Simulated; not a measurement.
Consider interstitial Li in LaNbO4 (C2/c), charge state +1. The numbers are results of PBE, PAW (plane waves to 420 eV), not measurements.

Cell of 96 host sites held at the relaxed PBE lattice; the Γ point alone; Fermi-Dirac width 0.01 eV, spin-restricted; finite-size errors left in. Energies are static. Spin-orbit coupling is left out. The charge state is imposed; whether it is stable for some Fermi level was not computed. Sites that were not tried may lie lower.

Barriers: single points on a 2×2×2 k-point mesh shifted by half a step at the bands' geometries.

The step: a direct jump of one Li atom; the atom moves 3.23 Å along (-0.49, 0.15, -0.49) of the unit cell; the moving atom starts with neighbours 2 O at 2.04, O at 2.05, O at 2.06, O at 2.29, O at 2.32 Å and ends with 2 O at 2.04, O at 2.05, O at 2.06, O at 2.29, O at 2.32 Å.

Question: Give the migration barrier of this step at the level PBE, PAW.

Answer: 1.32 eV, the same both ways. At the saddle the moving atom has neighbours 2 O at 1.77 Å. The saddle point's order was not checked, and it lies on a symmetry element of the cell, where a band can be held.
